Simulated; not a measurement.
Start of a relaxation of (AlP)2/(AlAs)6 wurtzite (11-20) superlattice on AlAs (AlP and AlAs held in this type, which need not be the stable form):

```yaml
crystal:
  lattice:
    - [6.99971, 0.00000, 0.00000]
    - [0.00000, 6.64291, 0.00000]
    - [0.00000, 0.00000, 15.91021]
  atoms:
    - { symbol: Al, position: [0.00000, 0.00000, 0.00000] }
    - { symbol: P, position: [0.00000, 0.37600, 0.00000] }
    - { symbol: Al, position: [0.66667, 0.50000, 0.00000] }
    - { symbol: P, position: [0.66667, 0.87600, 0.00000] }
    - { symbol: Al, position: [0.50000, 0.00000, 0.11892] }
    - { symbol: P, position: [0.50000, 0.37600, 0.11892] }
    - { symbol: Al, position: [0.16667, 0.50000, 0.11892] }
    - { symbol: P, position: [0.16667, 0.87600, 0.11892] }
    - { symbol: Al, position: [0.00000, 0.00000, 0.24189] }
    - { symbol: As, position: [0.00000, 0.37600, 0.24189] }
    - { symbol: Al, position: [0.66667, 0.50000, 0.24189] }
    - { symbol: As, position: [0.66667, 0.87600, 0.24189] }
    - { symbol: Al, position: [0.50000, 0.00000, 0.36892] }
    - { symbol: As, position: [0.50000, 0.37600, 0.36892] }
    - { symbol: Al, position: [0.16667, 0.50000, 0.36892] }
    - { symbol: As, position: [0.16667, 0.87600, 0.36892] }
    - { symbol: Al, position: [0.00000, 0.00000, 0.49594] }
    - { symbol: As, position: [0.00000, 0.37600, 0.49594] }
    - { symbol: Al, position: [0.66667, 0.50000, 0.49594] }
    - { symbol: As, position: [0.66667, 0.87600, 0.49594] }
    - { symbol: Al, position: [0.50000, 0.00000, 0.62297] }
    - { symbol: As, position: [0.50000, 0.37600, 0.62297] }
    - { symbol: Al, position: [0.16667, 0.50000, 0.62297] }
    - { symbol: As, position: [0.16667, 0.87600, 0.62297] }
    - { symbol: Al, position: [0.00000, 0.00000, 0.75000] }
    - { symbol: As, position: [0.00000, 0.37600, 0.75000] }
    - { symbol: Al, position: [0.66667, 0.50000, 0.75000] }
    - { symbol: As, position: [0.66667, 0.87600, 0.75000] }
    - { symbol: Al, position: [0.50000, 0.00000, 0.87703] }
    - { symbol: As, position: [0.50000, 0.37600, 0.87703] }
    - { symbol: Al, position: [0.16667, 0.50000, 0.87703] }
    - { symbol: As, position: [0.16667, 0.87600, 0.87703] }
```

Method: PBE (plane waves to 420 eV, PAW). No spin–orbit coupling. Its k-point mesh 4×4×2, Fermi–Dirac width 0.01 eV.

Held fixed: cell quantities a, b, angles; free forces relaxed under 0.02 eV/Å.

Question: What does it relax into, and how much energy is released?

Answer: The energy falls by 0.160 eV, and the end has space group Pca2_1, which the start had and the run cannot lower.

```yaml
crystal:
  lattice:
    - [6.99971, 0.00000, 0.00000]
    - [0.00000, 6.64291, 0.00000]
    - [0.00000, 0.00000, 15.92348]
  atoms:
    - { symbol: Al, position: [0.99445, 0.00906, 0.00158] }
    - { symbol: P, position: [0.99516, 0.37709, 0.00009] }
    - { symbol: Al, position: [0.67221, 0.50906, 0.00158] }
    - { symbol: P, position: [0.67150, 0.87709, 0.00009] }
    - { symbol: Al, position: [0.49445, 0.00906, 0.11733] }
    - { symbol: P, position: [0.49516, 0.37709, 0.11883] }
    - { symbol: Al, position: [0.17221, 0.50906, 0.11733] }
    - { symbol: P, position: [0.17150, 0.87709, 0.11883] }
    - { symbol: Al, position: [0.00491, 0.99776, 0.24055] }
    - { symbol: As, position: [0.99882, 0.37500, 0.24161] }
    - { symbol: Al, position: [0.66176, 0.49776, 0.24055] }
    - { symbol: As, position: [0.66785, 0.87500, 0.24161] }
    - { symbol: Al, position: [0.50178, 0.99871, 0.36919] }
    - { symbol: As, position: [0.49897, 0.37373, 0.36877] }
    - { symbol: Al, position: [0.16489, 0.49871, 0.36919] }
    - { symbol: As, position: [0.16770, 0.87373, 0.36877] }
    - { symbol: Al, position: [0.00073, 0.99909, 0.49573] }
    - { symbol: As, position: [0.99923, 0.37357, 0.49630] }
    - { symbol: Al, position: [0.66594, 0.49909, 0.49573] }
    - { symbol: As, position: [0.66744, 0.87357, 0.49630] }
    - { symbol: Al, position: [0.50073, 0.99909, 0.62319] }
    - { symbol: As, position: [0.49923, 0.37357, 0.62262] }
    - { symbol: Al, position: [0.16594, 0.49909, 0.62319] }
    - { symbol: As, position: [0.16744, 0.87357, 0.62262] }
    - { symbol: Al, position: [0.00178, 0.99871, 0.74973] }
    - { symbol: As, position: [0.99897, 0.37373, 0.75014] }
    - { symbol: Al, position: [0.66489, 0.49871, 0.74973] }
    - { symbol: As, position: [0.66770, 0.87373, 0.75014] }
    - { symbol: Al, position: [0.50491, 0.99776, 0.87837] }
    - { symbol: As, position: [0.49882, 0.37500, 0.87731] }
    - { symbol: Al, position: [0.16176, 0.49776, 0.87837] }
    - { symbol: As, position: [0.16785, 0.87500, 0.87731] }
```
